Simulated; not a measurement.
Start of a relaxation of tetragonal MoSi2 (0 0 1) on zinc-blende GaSb (0 0 1) (film strained to the substrate, started from cuts of the bulks and a machine-learned relaxation; slabs Ga6Sb5 and Mo8Si12, which can lie off the formulas), prepared with a machine-learned potential:

```
CELL_PARAMETERS angstrom
      4.39298     0.00000     0.01109
      0.00000     4.39298    -0.10380
      1.20282    -2.63983    29.79532
ATOMIC_POSITIONS crystal
  Ga 0.94642 0.83763 0.12367
  Ga 0.43208 0.62756 0.03655
  Ga 0.88365 0.12296 0.32999
  Ga 0.41336 0.54712 0.22627
  Ga 0.06774 0.23752 0.51640
  Ga 0.23048 0.70217 0.43125
  Sb 0.92449 0.14598 0.04786
  Sb 0.89846 0.58444 0.27815
  Sb 0.43228 0.00172 0.17236
  Sb 0.58395 0.73258 0.50583
  Sb 0.36436 0.16554 0.38361
  Mo 0.01655 0.37850 0.70738
  Mo 0.51849 0.88633 0.70735
  Mo 0.06152 0.77794 0.57318
  Mo 0.55276 0.28109 0.57251
  Si 0.03981 0.30767 0.61396
  Si 0.55080 0.81401 0.61418
  Si 0.03420 0.84158 0.66066
  Si 0.52785 0.35220 0.66055
  Mo 0.94930 0.59340 0.98061
  Mo 0.44699 0.08678 0.98096
  Si 0.00593 0.91238 0.75448
  Si 0.50166 0.42426 0.75448
  Si 0.99089 0.44724 0.79901
  Si 0.49401 0.95809 0.79903
  Mo 0.98089 0.98499 0.84598
  Mo 0.47865 0.49242 0.84628
  Si 0.96678 0.52188 0.89290
  Si 0.46881 0.02772 0.89291
  Si 0.96109 0.06312 0.93980
  Si 0.46220 0.55464 0.93935
```

All values below come from PBE (plane waves to 420 eV, PAW). Spin–orbit coupling is left out; the runs are not spin-polarised. Its k-point mesh 7×7×1, Fermi–Dirac width 0.05 eV.

Held fixed: cell quantities a, b, gamma; free forces relaxed under 0.04 eV/Å.

Question: What does it relax into, and how much energy is released?

Answer: The energy falls by 1.513 eV, and the end has space group P1.

```
CELL_PARAMETERS angstrom
      4.38642     0.01166     0.23996
      0.00685     4.38080    -0.34292
      2.74514    -4.24192    30.24131
ATOMIC_POSITIONS crystal
  Ga 0.12660 0.91531 0.11819
  Ga 0.21885 0.79595 0.03407
  Ga 0.91484 0.23075 0.32942
  Ga 0.52083 0.57239 0.22467
  Ga 0.23188 0.02488 0.51996
  Ga 0.31094 0.88993 0.43585
  Sb 0.70960 0.31099 0.04451
  Sb 0.96837 0.65207 0.27705
  Sb 0.57356 0.99292 0.17155
  Sb 0.74214 0.51029 0.50952
  Sb 0.36195 0.31026 0.38256
  Mo 0.04308 0.30862 0.70914
  Mo 0.54251 0.80952 0.70975
  Mo 0.17634 0.60798 0.57548
  Mo 0.67501 0.11029 0.57679
  Si 0.13430 0.17126 0.61765
  Si 0.63420 0.67182 0.61778
  Si 0.08855 0.74023 0.66358
  Si 0.58856 0.24021 0.66350
  Mo 0.77399 0.71223 0.97857
  Mo 0.27568 0.21034 0.97720
  Si 0.99816 0.87621 0.75423
  Si 0.49822 0.37607 0.75414
  Si 0.95252 0.44470 0.79992
  Si 0.45272 0.94444 0.79977
  Mo 0.90821 0.01118 0.84432
  Mo 0.40774 0.51195 0.84483
  Si 0.86213 0.58031 0.89045
  Si 0.36215 0.08042 0.89052
  Si 0.81662 0.14880 0.93622
  Si 0.31619 0.64917 0.93638
```
